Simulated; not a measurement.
Starting geometry of a relaxation of a model of amorphous Si30N44Zr3, as a machine-learned potential (CHGNet) left it. It is a model cell: composition and starting density were chosen by hand, and all elements were melted together.

```yaml
crystal:
  lattice:
    - [9.55201, 0.00000, 0.00000]
    - [0.00000, 9.55201, 0.00000]
    - [0.00000, 0.00000, 9.55201]
  atoms:
    - { symbol: Si, position: [0.82752, 0.53592, 0.87359] }
    - { symbol: Si, position: [0.72946, 0.87507, 0.36221] }
    - { symbol: Si, position: [0.85010, 0.33448, 0.29192] }
    - { symbol: Si, position: [0.55094, 0.38504, 0.38073] }
    - { symbol: Si, position: [0.75518, 0.60470, 0.56241] }
    - { symbol: Si, position: [0.99328, 0.12219, 0.06523] }
    - { symbol: Si, position: [0.22732, 0.44908, 0.34183] }
    - { symbol: Si, position: [0.20111, 0.98669, 0.52285] }
    - { symbol: Si, position: [0.76177, 0.83801, 0.04119] }
    - { symbol: Si, position: [0.40189, 0.85593, 0.34533] }
    - { symbol: Si, position: [0.42441, 0.34263, 0.66068] }
    - { symbol: Si, position: [0.28012, 0.90676, 0.82044] }
    - { symbol: Si, position: [0.05116, 0.52251, 0.63812] }
    - { symbol: Si, position: [0.08264, 0.26762, 0.52178] }
    - { symbol: Si, position: [0.53430, 0.00631, 0.94800] }
    - { symbol: Si, position: [0.94732, 0.98046, 0.81815] }
    - { symbol: Si, position: [0.71246, 0.81610, 0.76486] }
    - { symbol: Si, position: [0.71081, 0.28306, 0.08253] }
    - { symbol: Si, position: [0.10309, 0.36509, 0.86676] }
    - { symbol: Si, position: [0.30584, 0.20089, 0.94636] }
    - { symbol: Si, position: [0.24709, 0.15246, 0.25714] }
    - { symbol: Si, position: [0.30932, 0.58143, 0.82028] }
    - { symbol: Si, position: [0.45142, 0.73020, 0.05114] }
    - { symbol: Si, position: [0.88995, 0.12351, 0.55315] }
    - { symbol: Si, position: [0.35885, 0.43851, 0.11830] }
    - { symbol: Si, position: [0.89491, 0.67346, 0.27051] }
    - { symbol: Si, position: [0.50150, 0.62715, 0.56317] }
    - { symbol: Si, position: [0.20629, 0.69150, 0.53509] }
    - { symbol: Si, position: [0.93545, 0.84977, 0.53511] }
    - { symbol: Si, position: [0.03489, 0.53831, 0.11234] }
    - { symbol: N, position: [0.16888, 0.64150, 0.70759] }
    - { symbol: N, position: [0.77231, 0.79166, 0.21250] }
    - { symbol: N, position: [0.90503, 0.28008, 0.45818] }
    - { symbol: N, position: [0.62216, 0.15136, 0.00252] }
    - { symbol: N, position: [0.11226, 0.05489, 0.18281] }
    - { symbol: N, position: [0.34497, 0.24457, 0.12294] }
    - { symbol: N, position: [0.12833, 0.54357, 0.46443] }
    - { symbol: N, position: [0.76859, 0.70780, 0.90983] }
    - { symbol: N, position: [0.84047, 0.98408, 0.44992] }
    - { symbol: N, position: [0.26706, 0.42675, 0.90935] }
    - { symbol: N, position: [0.10927, 0.92057, 0.86024] }
    - { symbol: N, position: [0.85867, 0.12959, 0.73218] }
    - { symbol: N, position: [0.31604, 0.02228, 0.38225] }
    - { symbol: N, position: [0.02782, 0.71462, 0.15707] }
    - { symbol: N, position: [0.40327, 0.45415, 0.31027] }
    - { symbol: N, position: [0.19318, 0.27714, 0.38198] }
    - { symbol: N, position: [0.87063, 0.53640, 0.68310] }
    - { symbol: N, position: [0.51353, 0.26523, 0.52424] }
    - { symbol: N, position: [0.90502, 0.49911, 0.23848] }
    - { symbol: N, position: [0.10785, 0.83471, 0.49139] }
    - { symbol: N, position: [0.09541, 0.35665, 0.68172] }
    - { symbol: N, position: [0.62358, 0.52440, 0.47219] }
    - { symbol: N, position: [0.84741, 0.71459, 0.44572] }
    - { symbol: N, position: [0.47020, 0.55650, 0.04508] }
    - { symbol: N, position: [0.88088, 0.85255, 0.70408] }
    - { symbol: N, position: [0.10814, 0.20294, 0.93951] }
    - { symbol: N, position: [0.88173, 0.97745, 0.99404] }
    - { symbol: N, position: [0.66930, 0.33040, 0.25703] }
    - { symbol: N, position: [0.72635, 0.39463, 0.93227] }
    - { symbol: N, position: [0.60596, 0.97025, 0.77663] }
    - { symbol: N, position: [0.99233, 0.49309, 0.94073] }
    - { symbol: N, position: [0.42374, 0.51909, 0.68571] }
    - { symbol: N, position: [0.63563, 0.71692, 0.64063] }
    - { symbol: N, position: [0.35186, 0.01997, 0.94753] }
    - { symbol: N, position: [0.07165, 0.09699, 0.56380] }
    - { symbol: N, position: [0.58164, 0.86163, 0.03832] }
    - { symbol: N, position: [0.56453, 0.91159, 0.39992] }
    - { symbol: N, position: [0.18807, 0.48130, 0.17284] }
    - { symbol: N, position: [0.35050, 0.80153, 0.18667] }
    - { symbol: N, position: [0.32011, 0.95685, 0.65391] }
    - { symbol: N, position: [0.34477, 0.74710, 0.89308] }
    - { symbol: N, position: [0.42686, 0.22848, 0.79331] }
    - { symbol: N, position: [0.87814, 0.23263, 0.14425] }
    - { symbol: N, position: [0.37348, 0.72275, 0.47645] }
    - { symbol: Zr, position: [0.16301, 0.86729, 0.07935] }
    - { symbol: Zr, position: [0.50442, 0.03982, 0.57774] }
    - { symbol: Zr, position: [0.66884, 0.22525, 0.80447] }
```

The numbers are results of PBE, scalar-relativistic without spin-orbit coupling (plane waves to 420 eV, PAW), not measurements. Sampling: the zone centre alone; Fermi-Dirac width 0.02 eV; no spin polarisation. The cell is held.

Bonds are counted up to Si-Si 2.60 Å, Si-N 2.20 Å, Si-Zr 2.93 Å, N-N 1.70 Å, N-Zr 2.71 Å, Zr-Zr 3.41 Å. Two cations that share two anions don't count as bonded, nor two that share one unless they lie closer than Si-Si 2.38 Å, Si-Zr 2.85 Å, Zr-Zr 3.32 Å.

Question: What does the relaxation do?

Answer: The energy falls by 7 meV/atom in 9 steps, and the largest force component goes from 0.89 to 0.020 eV/Å. Self-consistency was reached. Stress components of up to 4.3 GPa stay. Mean coordination at one set of cut-offs (metal atoms count anions alone where O, N, F or Cl are present): Si 4.00 to 4.00, N 3.07 to 3.07, Zr 5.00 to 5.00. A later run seeded with moments lost them.

Question: How do the atoms move (Å, apart from the cell's own change and a common shift)?

Answer: 
| atom | dx | dy | dz |
|---|---|---|---|
| N54 | 0.11 | -0.01 | 0.16 |
| N48 | 0.07 | 0.00 | 0.13 |
| N40 | 0.00 | 0.13 | 0.04 |
| N45 | -0.03 | -0.10 | 0.07 |
| N62 | -0.09 | 0.02 | -0.07 |
| N58 | 0.00 | -0.10 | 0.05 |
| Si22 | -0.08 | 0.05 | -0.05 |
| N34 | 0.05 | 0.01 | -0.08 |
| N51 | 0.09 | 0.02 | 0.01 |
| Si11 | 0.00 | 0.02 | 0.09 |
| N44 | -0.04 | -0.03 | -0.07 |
| Si20 | 0.02 | -0.08 | 0.03 |
| N37 | -0.08 | 0.00 | -0.01 |
| N72 | -0.05 | 0.02 | 0.06 |
| N69 | -0.03 | 0.03 | -0.07 |
| N57 | 0.08 | -0.01 | 0.00 |
| N35 | 0.07 | -0.02 | -0.03 |
| N39 | -0.06 | 0.00 | 0.04 |
| Si10 | -0.03 | 0.01 | -0.07 |
| N31 | -0.03 | 0.05 | -0.03 |
| Si9 | 0.07 | -0.02 | 0.00 |
| Si27 | -0.04 | 0.01 | -0.05 |
| N64 | 0.05 | -0.04 | -0.01 |
| N33 | -0.02 | 0.02 | 0.06 |
| N74 | -0.04 | 0.01 | -0.05 |
| Si19 | 0.05 | 0.02 | 0.03 |
| N67 | -0.03 | 0.02 | -0.05 |
| Zr77 | 0.04 | 0.02 | -0.04 |
| Si28 | -0.03 | 0.00 | -0.05 |
| Si2 | -0.02 | -0.04 | 0.03 |
| Zr75 | -0.04 | -0.03 | -0.03 |
| N66 | 0.05 | -0.02 | -0.03 |
| N46 | -0.06 | 0.00 | 0.00 |
| N56 | 0.05 | 0.01 | 0.01 |
| Si15 | 0.04 | -0.03 | -0.02 |
| N32 | 0.04 | 0.03 | 0.02 |
| Zr76 | -0.02 | -0.02 | -0.04 |
| N60 | -0.02 | 0.02 | -0.04 |
| N70 | 0.00 | 0.04 | -0.02 |
| N63 | -0.02 | -0.04 | 0.02 |
| Si23 | 0.03 | -0.04 | -0.01 |
| Si25 | -0.02 | 0.03 | -0.03 |
| N41 | 0.03 | -0.02 | -0.02 |
| N50 | -0.03 | 0.01 | -0.03 |
| Si7 | -0.03 | 0.00 | 0.03 |
| Si3 | 0.01 | -0.03 | 0.03 |
| N73 | 0.02 | 0.02 | -0.03 |
| Si30 | 0.00 | -0.04 | 0.01 |
| Si12 | 0.03 | 0.00 | -0.02 |
| N49 | -0.02 | -0.01 | 0.03 |
| Si6 | 0.03 | 0.02 | 0.01 |
| N47 | -0.02 | -0.03 | 0.00 |
| N42 | 0.01 | 0.03 | 0.01 |
| N53 | -0.03 | 0.01 | 0.02 |
| N55 | -0.02 | 0.03 | 0.01 |
| Si21 | 0.03 | 0.01 | 0.00 |
| Si16 | 0.03 | 0.01 | -0.01 |
| Si14 | 0.00 | 0.02 | 0.03 |
| N38 | 0.03 | 0.00 | -0.01 |
| N59 | -0.01 | 0.00 | -0.03 |
| Si29 | -0.02 | 0.00 | 0.01 |
| Si24 | -0.02 | -0.01 | 0.01 |
| Si4 | 0.00 | -0.02 | 0.02 |
| Si5 | -0.01 | -0.02 | 0.01 |
| Si17 | -0.02 | 0.00 | 0.00 |
| N52 | -0.01 | 0.01 | -0.02 |
| Si18 | -0.01 | 0.02 | 0.00 |
| Si8 | -0.02 | 0.00 | -0.01 |
| N36 | 0.01 | 0.02 | -0.01 |
| Si13 | -0.02 | 0.00 | 0.00 |
| N68 | 0.00 | 0.00 | 0.02 |
| N65 | -0.01 | -0.01 | 0.01 |
| Si1 | 0.02 | 0.00 | 0.00 |
| N43 | 0.00 | 0.01 | 0.01 |
| N61 | 0.00 | -0.01 | 0.00 |
| Si26 | 0.01 | 0.00 | 0.00 |
| N71 | 0.00 | -0.01 | 0.00 |
